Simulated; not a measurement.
**Effective masses and thermopower of CsSnI3 under load (space group Pm-3m)**

Given:

```
CELL_PARAMETERS angstrom
      5.77762     0.00000     0.00000
      0.00000     5.77762     0.00000
      0.00000     0.00000     5.77762
ATOMIC_POSITIONS crystal
  Cs 0.50000 0.50000 0.50000
  Sn 0.00000 0.00000 0.00000
  I  0.50000 0.00000 0.00000
  I  0.00000 0.50000 0.00000
  I  0.00000 0.00000 0.50000
```

Calculation: PBEsol with spin-orbit coupling, rigid bands (plane waves, PAW). Condition of this run: hydrostatic pressure 5 GPa (the target of the relaxation). Geometry: cell and atoms relaxed with PBEsol, then loaded as said.

```
Item                                                                                                                                                            Value
---------------------------------------------------------------------------------------------------------------------------------------  ----------------------------
band gap                                                                                                                                                      0.34 eV
electron conductivity mass (300 K, dilute)                                                                                                                    0.28 mₑ
hole conductivity mass (300 K, dilute)                                                                                                                       0.095 mₑ
effective density of states N_c (300 K)                                                                                                                   4.0e19 cm⁻³
effective density of states N_v (300 K)                                                                                                                   1.0e19 cm⁻³
density-of-states mass, electrons                                                                                                                             1.35 mₑ
density-of-states mass, holes                                                                                                                                 0.56 mₑ
Seebeck coefficient, n-type 1e19 cm⁻³, 300 K                                                                                                                -288 μV/K
best n-type power factor at 300 K for τ = 10 fs (best axis; densities from 1e16 to 1e21 cm⁻³ tried, whether or not they can be reached)  11.2 μW/(cm·K²) at 3e19 cm⁻³
Seebeck coefficient, p-type 1e19 cm⁻³, 300 K                                                                                                                 234 μV/K
best p-type power factor at 300 K for τ = 10 fs (best axis; densities from 1e16 to 1e21 cm⁻³ tried, whether or not they can be reached)  18.8 μW/(cm·K²) at 3e19 cm⁻³
```

Rigid bands; masses and Seebeck coefficients take one relaxation time τ for all states and one kind of carrier; polarons and phonon drag are left out.

CsSnI3 under load (space group Pm-3m): a high-temperature phase held by its symmetry.
